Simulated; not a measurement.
Start of a relaxation of a one-dimensional Pb body, 11 atoms a period:

```yaml
crystal:
  lattice:
    - [14.50000, 0.00000, 0.00000]
    - [0.00000, 15.00000, 0.00000]
    - [0.00000, 0.00000, 11.87101]
  atoms:
    - { symbol: Pb, position: [0.61981, 0.50000, 0.00000] }
    - { symbol: Pb, position: [0.41744, 0.58934, 0.09091] }
    - { symbol: Pb, position: [0.48012, 0.38299, 0.18182] }
    - { symbol: Pb, position: [0.60040, 0.56391, 0.27273] }
    - { symbol: Pb, position: [0.38019, 0.53331, 0.36364] }
    - { symbol: Pb, position: [0.54832, 0.39247, 0.45455] }
    - { symbol: Pb, position: [0.54832, 0.60753, 0.54545] }
    - { symbol: Pb, position: [0.38019, 0.46670, 0.63636] }
    - { symbol: Pb, position: [0.60040, 0.43609, 0.72727] }
    - { symbol: Pb, position: [0.48012, 0.61701, 0.81818] }
    - { symbol: Pb, position: [0.41744, 0.41066, 0.90909] }
```

These are PBE (plane waves to 420 eV, PAW) values and carry that method's errors. Mesh 1×1×6. No spin polarisation. It repeats along c; a and b span vacuum. A hypothetical model. Values not marked SOC lack spin–orbit coupling. Fermi–Dirac width 0.05 eV. Atoms and the period are free.

Problem. What does it relax into, and how much energy is released?

Solution. The free energy falls by 0.349 eV a period.

```yaml
crystal:
  lattice:
    - [14.50000, 0.00000, 0.00000]
    - [0.00000, 15.00000, 0.00000]
    - [0.00000, 0.00000, 11.24166]
  atoms:
    - { symbol: Pb, position: [0.61834, 0.50000, 0.00000] }
    - { symbol: Pb, position: [0.41841, 0.58826, 0.09091] }
    - { symbol: Pb, position: [0.48033, 0.38440, 0.18182] }
    - { symbol: Pb, position: [0.59916, 0.56314, 0.27273] }
    - { symbol: Pb, position: [0.38160, 0.53290, 0.36364] }
    - { symbol: Pb, position: [0.54771, 0.39377, 0.45454] }
    - { symbol: Pb, position: [0.54771, 0.60623, 0.54546] }
    - { symbol: Pb, position: [0.38160, 0.46710, 0.63636] }
    - { symbol: Pb, position: [0.59916, 0.43686, 0.72727] }
    - { symbol: Pb, position: [0.48033, 0.61560, 0.81818] }
    - { symbol: Pb, position: [0.41841, 0.41174, 0.90909] }
```
